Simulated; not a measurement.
GaAs (F-43m) under uniaxial stress along [111] (compression positive): hole conductivity mass by PBE with spin-orbit coupling, rigid bands (plane waves, PAW). The unloaded cell, whose axes the loads refer to:

```yaml
crystal:
  lattice:
    - [0.00000, 2.82931, 2.82931]
    - [2.82931, 0.00000, 2.82931]
    - [2.82931, 2.82931, 0.00000]
  atoms:
    - { symbol: Ga, position: [0.00000, 0.00000, 0.00000] }
    - { symbol: As, position: [0.25000, 0.25000, 0.25000] }
```

```tsv
uniaxial stress along [111] (compression positive) (GPa)	volume per atom (Å³)	hole conductivity mass (mₑ)
-1.2	22.78	?
0	22.65	0.415
1.2	22.52	0.325
3.6	22.28	0.196
```

### Question
Fit a straight line to ln(hole conductivity mass) against the load over the rows given, and predict the row at -1.2 GPa.

### Answer
The means are x̄ = 1.600 GPa and ȳ = -1.2110; Σ(x − x̄)(y − ȳ) = -1.403 and Σ(x − x̄)² = 6.720, so the slope is -20.9 % per GPa, and the rows given lie within 0.36 % of the line. At -1.2 GPa the line gives 0.534 mₑ; the calculation gives 0.362 mₑ, 48 % from it, so the trend bends or changes character over this range.

Masses are for dilute carriers at 300 K, harmonic means over directions unless an axis is named. Stresses and pressures are the targets of the relaxation. The structure type is held at every load. Geometry: cell and atoms relaxed with PBEsol.
